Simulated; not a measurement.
Worked example: self-consistent single point of HfO2 (P4_2/nmc, 6 atoms in the cell) in the unnamed code.

Computed with HSE06, PAW files made with PBE (plane waves; the unnamed code).

```
HfO2
1.0
    3.58079     0.00000     0.00000
    0.00000     3.58079     0.00000
    0.00000     0.00000     5.20496
Hf O
2 4
Direct
  0.50000   0.50000   0.50000
  0.00000   0.00000   0.00000
  0.00000   0.50000   0.69721
  0.00000   0.50000   0.19721
  0.50000   0.00000   0.80279
  0.50000   0.00000   0.30279
```

Reference input (self-consistent single point, DFT, PBE0, plane waves, PAW files made with PBE): basis.ecutwfc = 420 eV; kpoints.mp_grid.grid = 5 5 4; hamiltonian.xc = pbe0; hamiltonian.pseudopotentials = {kind: paw} (the program's default PAW files); scf.occupations.method = gaussian; scf.occupations.width = 0.01 eV. This run's input differs from it in these lines:

Unnamed-code input:
```diff
@@ -18,3 +18,3 @@
 hamiltonian:
-  xc: pbe0
+  xc: hse06
   pseudopotentials: { paw: { folder: ./paw }, kind: paw }
```

Output (repeated stretches shortened):

```
   [... inner SCF lines left out ...]
SCF 1 stopped early in 6 iterations: F = -33724.720298 eV  dr2 = 1.33e-4
Functional: x = pbe(κ = 0.804, μ = 0.2195149727645171) + 0.25 (exact − pbe) at short range (hse, ω = 0.20786987370883472 Å⁻¹), c = pbe(β = 0.06672455060314922); HSE06 as pw.x's `hse` composes it (authors' and Libxc's form: `xc: wpbeh`)
Exchange kernel: α = 0.2500, screened, ω = 0.2079 Å⁻¹, Wigner–Seitz truncation, v(0) = 1043.3926 eV·Å³, q-mesh 5×5×4, nearest image of the exchange supercell L = 17.90 Å, pair-density grid 20×20×30, without the augmentation charges, whose exchange [...]
   [... lines left out ...]
hybrid outer 2: dexx = +3.886e-6 eV, tail = 2.03e-7 eV, Δε = 7.23e-3 eV (about 2.47e-4 eV left of the loop's levels), ΔF = 2.76e-3 eV/Å (tail 1.35e-3)
Exchange kernel: α = 0.2500, screened, ω = 0.2079 Å⁻¹, Wigner–Seitz truncation, v(0) = 1043.3926 eV·Å³, q-mesh 5×5×4, nearest image of the exchange supercell L = 17.90 Å, pair-density grid 20×20×30, without the augmentation charges, whose exchange [...]
SCF 4 converged in 2 iterations: F = -33725.014179 eV  dr2 = 6.35e-10
hybrid outer 3: dexx = +3.681e-9 eV, tail = 1.82e-9 eV, Δε = 1.23e-4 eV (about 1.91e-5 eV left of the loop's levels), ΔF = 8.28e-5 eV/Å (tail 6.35e-5)
hybrid SCF converged: 3 outer / 14 inner (+6 warm-up), last move |dexx| = 3.68e-9 eV, tail = 1.82e-9 eV
Stability not checked (fock_operator)
Free energy (F): -33725.014179 eV
Frozen-core exchange: fock
Internal energy: -33725.014179 eV  (E = F + TS)
E sigma→0 (E₀):  -33725.014179 eV
Fermi energy:    15.739651 eV
--- Forces (eV/Å), atoms counted from 1 ---
  atom   1  Hf     0.00000000     0.00000000     0.00000000
  atom   2  Hf     0.00000000     0.00000000    -0.00000000
  atom   3  O      0.00000000     0.00000000     0.00531635
  atom   4  O      0.00000000     0.00000000     0.00531635
  atom   5  O      0.00000000     0.00000000    -0.00531635
  atom   6  O      0.00000000     0.00000000    -0.00531635
--- Stress (GPa, compression-positive) ---
       -0.894942       0.000000       0.000000
        0.000000      -0.894942       0.000000
        0.000000       0.000000      -1.236652
  P = ⅓ Tr σ = -1.0088 GPa (-10.088 kbar)
  The stress holds the Pulay correction. Without it, at fixed plane waves, as pw.x and ABINIT print it: P = -1.3618 GPa
```

The run converged, with 20 iterations in all over 4 SCF loops. Against the reference run the pressure hardly changes (-0.92 to -1.01 GPa), the largest force moves little (0.008 to 0.005 eV/Å) and the gap on the mesh goes from 7.095 to 6.339 eV.

The starting cell comes from a database of computed structures (which also holds hypothetical and non-ambient phases and stackings), without a prior relaxation at this level. Its lattice was rescaled by a random factor within 2.5 % of one. Spin-orbit coupling is off. The unnamed code's pressure includes its estimate of the finite-basis (Pulay) stress.

Cost on one core of a shared machine: roughly 50 s.
